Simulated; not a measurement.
Cell and atoms of amorphous Si24O51Ga2:

```xyz
77
Lattice="10.4027 -0.4556 0.0292 -0.4556 10.4220 0.1553 0.0292 0.1553 10.6112" Properties=species:S:1:pos:R:3 pbc="T T T"
Si     7.0577     9.0161     1.1996
Si     3.7190     8.1226     7.8564
Si     4.1117     3.4940     3.2281
Si     8.7474     1.3482    10.4609
Si     8.8932     2.3037     4.2310
Si     1.9365     9.1954     3.5969
Si     9.5036     3.6209     1.4622
Si     8.9843     6.5920     0.3505
Si     2.9260     6.7714     5.2764
Si     3.4844     2.6279     5.9783
Si     0.7312     9.4148     7.9314
Si     0.9488     0.9837     5.2333
Si     5.3921     0.2945     6.3888
Si     5.1423     6.1619     3.0123
Si     8.7259     6.8626     7.7891
Si     2.1959     4.3653     1.1878
Si     1.5794     7.5228     1.0952
Si     4.4406     7.8209     0.2538
Si     7.2096    -0.2211     3.9228
Si     3.5137     0.8709     1.7313
Si     6.7163     2.2575     8.4188
Si     3.9921     2.5126     9.9702
Si     1.5614     4.1286     6.3265
Si     8.9343     3.8744     6.8826
O      7.9631     7.6247     1.1356
O     10.1681     1.4962     9.7485
O      4.4862     1.1915     0.4297
O      5.3262     2.8940     9.0359
O      0.6540     3.8886     0.9336
O      9.9584     7.8932     7.5339
O      5.8665    -0.1447     4.8919
O      4.1587     1.9415     2.8158
O      6.4329     6.6797     3.8716
O      9.4744     3.2941     3.0797
O      3.1859     9.9061     2.8081
O      4.3083     3.4574     4.8723
O      1.7814     5.5455     5.5479
O      8.5038     6.6212     9.3963
O      8.5529    -0.2174     0.6678
O      2.6385     4.0288     2.7389
O      8.4387     3.3229     5.4324
O      3.3277     3.6947     0.1841
O      5.7161     8.8602     0.2426
O      0.1377     3.8343     6.9960
O      7.8297     3.3967     7.9770
O      6.4151     1.3488     7.0802
O      5.2686     4.5373     2.7316
O      2.8937     8.3587     0.5348
O      1.0584     0.2285     6.6476
O      2.9662     3.7456     7.0875
O      1.4935     0.0216     4.0508
O      3.8342     6.3610     3.9990
O      1.9788     1.0007     1.2117
O      7.4525     1.2943     9.4682
O      0.1568     7.5130     0.2916
O      3.7943     6.9724     6.6570
O      6.4281     9.4511     2.6637
O      1.8685     2.4984     5.3799
O      7.3506     7.3064     7.0104
O      2.1732     8.6222     7.8442
O      4.6810     9.3890     7.4359
O      8.9534     5.1332     1.1233
O      4.2952     7.4943     9.2708
O      8.5108     2.5259     0.7959
O      0.5619     9.9543     9.4131
O      7.8129     9.2297     4.8608
O      9.1273     5.4687     7.0134
O      3.9710     1.1404     6.2776
O      2.1501     5.9921     1.0929
O      1.1853     8.1835     2.5518
O      2.2785     8.2280     4.8883
O      4.8735     6.8188     1.5199
O      9.9738     1.2418     4.8562
O      7.6973     1.3299     3.7056
O      2.7973     1.8997     9.0822
Ga     7.1395     7.5954     5.2504
Ga     1.3853     1.1513    10.0322
```

These are PBE, scalar-relativistic without spin-orbit coupling (plane waves to 420 eV, PAW) values and carry that method's errors.

The cell was made by melting and quenching with the CHGNet potential and then relaxed with DFT. O atoms were pushed apart under 1.9 Å during the dynamics, to hinder bonds among them. The hot cell was widened where its pressure passed 15 GPa and brought back towards the set density. It is the lowest in DFT energy of 2 quenches. It is a model cell: composition and starting density were chosen by hand, and all elements were melted together. No dispersion term was used. Its density started from a set value of 2.36 and ended at 2.36 g/cm³. Cooling (nominally 320 K/ps over its main leg) ran many orders faster than in experiment, which tends to leave more defects and strain. Values belong to this one cell and scatter from quench to quench. The volume was held where the preparation left it and the shape relaxed, at a PBE pressure of -2.3 GPa (tension). Stress components on the final sampling reach 2.3 GPa.

Cut-offs for bonds: Si-Si 2.60 Å, Si-O 2.04 Å, Si-Ga 2.56 Å, O-O 1.58 Å, O-Ga 2.26 Å, Ga-Ga 2.68 Å. Two cations that share two anions don't count as bonded, nor two that share one unless they lie closer than Si-Si 2.38 Å, Si-Ga 2.49 Å, Ga-Ga 2.61 Å.

**Question.** Give the coordination numbers, mean bond lengths and angles.

**Answer.** 
```json
{
 "Mean coordination of Si by anions": "4.00 (24 with 4)",
 "Mean coordination of O": "2.02 (50 with 2, 1 with 3)",
 "Mean coordination of Ga by anions": "3.50 (1 with 3, 1 with 4)",
 "Mean Si-O bond": "1.646 Å (spread 0.038 Å, 96 counted)",
 "Mean O-Ga bond": "1.832 Å (spread 0.033 Å, 7 counted)",
 "Bond angle at Si": "mean 109.4°, spread 6.3°",
 "Bond angle at O": "mean 139.1°, spread 15.8°",
 "Bond angle at Ga": "mean 113.0°, spread 10.2°"
}
```

**Question.** Which atoms depart from the most common coordination of their element?

**Answer.** O58 has 3 (Si10 1.73 Å, Si12 1.78 Å, Si23 1.91 Å). The two Ga atoms differ, so Ga has no most common coordination: Ga76 has 3 and Ga77 has 4 (O65 1.83 Å, O26 1.83 Å, O75 1.86 Å, O53 1.90 Å).

**Question.** List the pairs of like atoms that count as bonded by the rules above.

**Answer.** There are none by these rules.
